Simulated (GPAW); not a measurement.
A self-consistent single point of Zr2Ni (I4/mcm, 6 atoms in the cell) with GPAW.

Computed with PBEsol, GPAW PAW datasets PBEsol (made by gpaw-setup) (plane waves; GPAW 25.7.0).

The change in words: lattice scaled by 0.98. Reference geometry:
```
CELL_PARAMETERS angstrom
     -3.30150     3.30150     2.67339
      3.30150    -3.30150     2.67339
      3.30150     3.30150    -2.67339
ATOMIC_POSITIONS crystal
  Zr 0.66441 0.16441 0.82882
  Zr 0.33559 0.83559 0.17118
  Zr 0.16441 0.33559 0.50000
  Zr 0.83559 0.66441 0.50000
  Ni 0.25000 0.25000 0.00000
  Ni 0.75000 0.75000 0.00000
```

Reference input (self-consistent single point, DFT PBEsol, plane waves, GPAW PAW datasets PBEsol (made by gpaw-setup)): mode = pw; ecut = 800 eV; xc = PBEsol; kpts = 5 5 5; mesh shift (steps) = 0 0 0; occupations.name = fermi-dirac; occupations.width = 0.136 eV; nbands = -12; convergence.density = 1e-05 e/electron; symmetry.symmorphic = false; symmetry.tolerance = 0.0005; maxiter = 120. This run's input differs from it in these lines:

```diff
@@ -5,11 +5,11 @@
 atoms = Atoms(['Zr', 'Zr', 'Zr', 'Zr', 'Ni', 'Ni'],
-              cell=[[-3.301504, 3.301504, 2.673387],
-                    [3.301504, -3.301504, 2.673387],
-                    [3.301504, 3.301504, -2.673387]],
-              positions=[[1.085601, 4.387105, -0.000000],
-                         [2.215903, -1.085601, 2.673387],
-                         [2.215903, 1.085601, 0.000000],
-                         [1.085601, 2.215903, 2.673387],
-                         [0.000000, 0.000000, 1.336693],
-                         [-0.000000, 0.000000, 4.010080]],
+              cell=[[-3.235474, 3.235474, 2.619919],
+                    [3.235474, -3.235474, 2.619919],
+                    [3.235474, 3.235474, -2.619919]],
+              positions=[[1.063889, 4.299363, 0.000000],
+                         [2.171585, -1.063889, 2.619919],
+                         [2.171585, 1.063889, 0.000000],
+                         [1.063889, 2.171585, 2.619919],
+                         [0.000000, 0.000000, 1.309959],
+                         [0.000000, 0.000000, 3.929879]],
               pbc=True)
```

Output, abridged:

```
     iter     time        total  log10-change:
                         energy   eigst   dens
iter:   1 --:--:--   -51.610753
iter:   2 --:--:--   -50.597201   -0.22  -1.50
iter:   3 --:--:--   -50.222920   -0.87  -1.53
iter:   4 --:--:--   -51.319555   -1.09  -1.57
iter:   5 --:--:--   -49.968646   -0.98  -1.71
   [... 2 lines left out ...]
iter:   8 --:--:--   -50.026281   -2.36  -2.01
iter:   9 --:--:--   -49.931343   -2.95  -2.20
iter:  10 --:--:--   -49.888540   -2.94  -2.41
iter:  11 --:--:--   -49.888887   -2.16  -2.56
iter:  12 --:--:--   -49.876263c  -3.13  -2.67
iter:  13 --:--:--   -49.875630c  -4.37  -3.13
iter:  14 --:--:--   -49.875898c  -4.69  -3.38
iter:  15 --:--:--   -49.875636c  -5.39  -3.33
iter:  16 --:--:--   -49.875586c  -4.93  -3.42
iter:  17 --:--:--   -49.875477c  -5.27  -3.91
iter:  18 --:--:--   -49.875459c  -6.02  -4.10
iter:  19 --:--:--   -49.875457c  -7.01  -4.10
iter:  20 --:--:--   -49.875432c  -6.16  -4.12
iter:  21 --:--:--   -49.875431c  -7.12  -4.24
iter:  22 --:--:--   -49.875429c  -7.54c -4.27
iter:  23 --:--:--   -49.875386c  -5.93  -4.31
iter:  24 --:--:--   -49.875389c  -6.94  -4.40
iter:  25 --:--:--   -49.875396c  -7.01  -4.92
iter:  26 --:--:--   -49.875395c  -8.60c -5.08c
Converged after 26 iterations.

Dipole moment: (-0.000000, 0.000000, 0.000000) |e|*Ang

Energy contributions relative to reference atoms: (reference = -474016.581183)

Kinetic:        +10.248200
Potential:      -10.696660
External:        +0.000000
XC:             -50.865230
Entropy (-ST):   -0.414095
Local:           +1.645343
SIC:             +0.000000
--------------------------
Free energy:    -50.082442
Extrapolated:   -49.875395

Showing only first 2 kpts
 Kpt  Band  Eigenvalues  Occupancy
  0    38      9.26995    1.56984
  0    39      9.48642    0.85255
  0    40      9.50607    0.78272
  0    41      9.77487    0.16362

  1    38      9.25935    1.59559
  1    39      9.27095    1.56738
  1    40      9.53760    0.67547
  1    41      9.75772    0.18359

Fermi level: 9.44602

No gap
   [... lines left out ...]
  0 Zr   -0.06936   -0.06936    0.00000
  1 Zr    0.06936    0.06936   -0.00000
  2 Zr    0.06936   -0.06936    0.00000
  3 Zr   -0.06936    0.06936    0.00000
  4 Ni    0.00000   -0.00000   -0.00000
  5 Ni    0.00000   -0.00000   -0.00000

Stress tensor:
     0.020279     0.000000     0.000000
     0.000000     0.020279     0.000000
     0.000000     0.000000     0.023347
Stress (GPa, Voigt): [3.249  3.249  3.7407 0.     0.     0.    ]
```

The run converged in 26 iterations. GPAW prints stress with tension positive. Against the reference run the free energy falls by 48.0 meV/atom, the pressure goes from -9.74 to -3.41 GPa and the largest force goes from 0.007 to 0.098 eV/Å. The full log also holds: “site-packages/gpaw/utilities/gpts.py:44: UserWarning: Initial realspace grid (36,36,35) inconsistent with symmetries.”. The full log also holds: “site-packages/gpaw/utilities/gpts.py:71: UserWarning: Using symmetrized grid: (36,36,36).”.

The starting cell comes from a database of computed structures (which also holds hypothetical and non-ambient phases and stackings), without a prior relaxation at this level. Its lattice was rescaled by a random factor within 2.5 % of one. For this run, on top of that: lattice scaled by 0.98. Spin polarisation is off. With a pressure of about -3 GPa the cell is away from its equilibrium volume at this level.

Cost on one core of a shared machine: roughly 7 min.
